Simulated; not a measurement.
Given:

```xyz
2
Lattice="2.7219 0.0000 0.0234 -1.3610 2.3572 -0.0117 0.0369 0.0000 4.2940" Properties=species:S:1:pos:R:3 pbc="T T T"
Ru     1.3887     0.7850     3.2322
Ru     0.0092     1.5723     1.0735
```

No spin polarisation.

The values are results of PBE, scalar-relativistic without spin-orbit coupling, not measurements. k-mesh 24×24×14 (Γ-centred); smearing 0.1 eV (Fermi–Dirac).

Task: Estimate the stress (xx, yy, zz, yz, xz, xy; compression positive).

Result: (0.1, 0.1, 0.2, 0.0, -3.2, 0.0) GPa.

Task: What band gap does the calculation give?

Result: Zero.

The cells carry an imposed strain or load. Whether these cells are dynamically stable was not tested. The final runs are not spin-polarised. The cell was made from Ru in the hcp (Mg type) structure (space group P6_3/mmc, No. 194) by this change: tensor shear ε_xz = +0.86 %.
